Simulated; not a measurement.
Input and output of a self-consistent single point for a (101) slab of WC (cut from a parent of space group no. 187; 8 atoms in the cell) (unnamed code).

Method: PBE, harder PAW files (source: dft) (plane waves; the unnamed code).

```xyz
8
Lattice="2.9166 0.0000 0.0000 -1.4583 3.8003 0.0000 0.0000 0.0000 15.9761" Properties=species:S:1:pos:R:3 pbc="T T T"
W      0.4874     0.4888     5.0059
W      0.4876     2.6353     6.8853
W      1.9399     0.9414     8.8018
W     -0.9181     3.0373    10.6568
C      1.9275     2.0991     5.3356
C      0.4811     0.4417     7.1858
C      0.4907     2.5661     9.0444
C      1.9804     0.8938    10.9887
```

Reference input (self-consistent single point, DFT, PBE, plane waves, harder PAW files (source: dft)): basis.ecutwfc = 820 eV; kpoints.mp_grid.grid = 10 7 1; hamiltonian.xc = pbe; hamiltonian.pseudopotentials = {kind: paw, source: dft}; scf.occupations.method = fermi_dirac; scf.occupations.width = 0.136 eV. This run's input differs from it in these lines:

Unnamed-code input:
```diff
@@ -16,3 +16,3 @@
 basis:
-  ecutwfc: 820.0
+  ecutwfc: 490.0
 kpoints:
```

The program printed (abridged):

```
SCF iter   1: F=—  HF=-72522.836513 eV  |F-HF|=—  |Δ(HF+E_count)|=         —  Δρ=1.08e-1  dr2=4.87e1  ethr=3.10e-3  ⟨swp⟩=8.2  Hψ=13434  notcnv=0  defer=2
all-band conjugate gradients solve this SCF's bands
preconditioner: auto → LDOS
SCF iter   2: F=—  HF=-72525.197827 eV  |F-HF|=—  |Δ(HF+E_count)|=    2.36e0  Δρ=1.41e-1  dr2=5.42e1  ethr=3.10e-3  ⟨swp⟩=4.8  Hψ=7631  notcnv=0  defer=35
   [... lines left out ...]
SCF iter   8: F=—  HF=-72514.106519 eV  |F-HF|=—  |Δ(HF+E_count)|=   3.72e-4  Δρ=8.31e-5  dr2=2.18e-5  ethr=7.39e-8  ⟨swp⟩=2.6  Hψ=5233  notcnv=0  defer=69
SCF iter   9: F=—  HF=-72514.106519 eV  |F-HF|=—  |Δ(HF+E_count)|=   4.74e-7  Δρ=3.76e-5  dr2=5.27e-6  ethr=1.70e-8  ⟨swp⟩=2.5  Hψ=5391  notcnv=0  defer=69
SCF iter  10: F=—  HF=-72514.106519 eV  |F-HF|=—  |Δ(HF+E_count)|=   5.92e-7  Δρ=9.02e-6  dr2=2.93e-7  ethr=4.12e-9  ⟨swp⟩=2.0  Hψ=4005  notcnv=0  defer=69
SCF iter  11: F=-72514.106520 eV  HF=-72514.106519 eV  |F-HF|=2.37e-9  |Δ(HF+E_count)|=   4.00e-8  Δρ=2.70e-6  dr2=1.48e-8  ethr=7.81e-11  ⟨swp⟩=15.7  Hψ=14461  notcnv=0
SCF 1 converged in 11 iterations: F = -72514.106520 eV  dr2 = 1.48e-8
Free energy (F): -72514.106520 eV
Internal energy: -72513.896841 eV  (E = F + TS)
E sigma→0 (E₀):  -72514.001680 eV
Entropy (-TS):   -0.209678 eV (-26.210 meV/atom)
Fermi energy:    9.313686 eV
--- Forces (eV/Å), atoms counted from 1 ---
  atom   1  W     -0.13158419     0.27621747     1.55650810
  atom   2  W     -0.18292783    -0.63476854    -0.50685394
  atom   3  W      0.38405192    -0.22589321    -0.02862106
  atom   4  W     -0.45220417     1.29739717    -0.06642510
  atom   5  C      0.25794281     0.10585971    -0.55050732
  atom   6  C      0.05168330     0.01853473    -0.60663658
  atom   7  C      0.07693940     0.30807075     0.78991303
  atom   8  C     -0.00390274    -1.14540863    -0.58750029
--- Stress (GPa, compression-positive) ---
       -4.013213       0.172053      -0.863862
        0.172053     -11.221151      -0.220012
       -0.863862      -0.220012      -2.998742
  P = ⅓ Tr σ = -6.0777 GPa (-60.777 kbar)
  The stress holds the Pulay correction. Without it, at fixed plane waves, as pw.x and ABINIT print it: P = -85.6243 GPa
```

The run converged in 11 iterations. Against the reference run the free energy goes up by 1.27 eV/atom and the largest force moves little (1.588 to 1.586 eV/Å).

The starting cell comes from a database of computed structures (which also holds hypothetical and non-ambient phases and stackings), without a prior relaxation at this level. The slab is cut from that crystal, and its faces are unrelaxed. Its atoms were displaced at random. Spin-orbit coupling is off. Spin polarisation is off. Forces in this geometry exceed 1 eV/Å. The cutoff lies below the one recommended for these files.

Cost on one core of a shared machine: roughly 80 s.
